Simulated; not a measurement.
Start from MoSe₂ in the 2H-MoS2 type structure (space group P6_3/mmc, No. 194; a = 3.3054 Å, c = 13.0957 Å; layered, stacked along the Cartesian z axis).

Computed with r2SCAN+rVV10, no spin-orbit coupling.

One change was made to it. Results:

The band gap becomes zero (base: 0.98 eV); the c/a ratio shrinks by 0.229 (3.962 → 3.733); the shortest interatomic distance drops by 0.1083 Å to 2.419 Å; the density goes up by 2.66 g/cm³, from 6.80 g/cm³ to 9.46 g/cm³.

Question: Which change produced these results?
(A) pressure 45 GPa
(B) pressure 1.8 GPa
(C) pressure 4.2 GPa
(D) pressure 18 GPa

Answer: A, pressure 45 GPa. For comparison, the band gap in the other runs: pressure 4.2 GPa gives 0.73 eV; pressure 1.8 GPa gives 0.85 eV; pressure 18 GPa gives 0.31 eV.

The mesh was chosen for an insulator and is coarse for the gapless case. Load acts through the strain it causes; cell and atoms are relaxed under it. No phonon test of stability was made. Competing high-pressure phases were not computed. The final runs are not spin-polarised. A zero or small gap of MoSe2 under pressure 45 GPa can be the functional's error rather than a property of the material.
